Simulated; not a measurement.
ZrSe$_{2}$ (P-3m1) (unnamed code with spin-orbit coupling). The cell relaxed with PBE+D3(BJ):

```cif
data_Se2Zr
_chemical_formula_sum 'Zr1 Se2'
_space_group_name_H-M_alt 'P 1'
_space_group_IT_number 1
_cell_length_a 3.73520
_cell_length_b 3.73520
_cell_length_c 6.03072
_cell_angle_alpha 90.000
_cell_angle_beta 90.000
_cell_angle_gamma 120.000
loop_
_space_group_symop_operation_xyz
  'x, y, z'
loop_
_atom_site_label
_atom_site_type_symbol
_atom_site_fract_x
_atom_site_fract_y
_atom_site_fract_z
_atom_site_occupancy
Zr1 Zr 0.00000 0.00000 0.00000 1
Se1 Se 0.66667 0.33333 0.73491 1
Se2 Se 0.33333 0.66667 0.26509 1
```

Q: PBE resolves no band gap here. What does r2SCAN give in its own relaxed cell?

A: r2SCAN: band gap 0.56 eV, electron conductivity mass 0.57 mₑ, averaged over directions (lighter in the layers than across them; cell relaxed with r2SCAN+d4). The cells differ too, so the change in gap isn't due to the functional alone. If r2SCAN is right, PBE in its own relaxed cell fails in kind, and carrier masses and densities can't be taken from it.

The comparison is between levels of theory, not with measurement.

Formula and space group known from diffraction (Crystallography Open Database), not checked to be the room-temperature form: ZrSe2 (P-3m1).
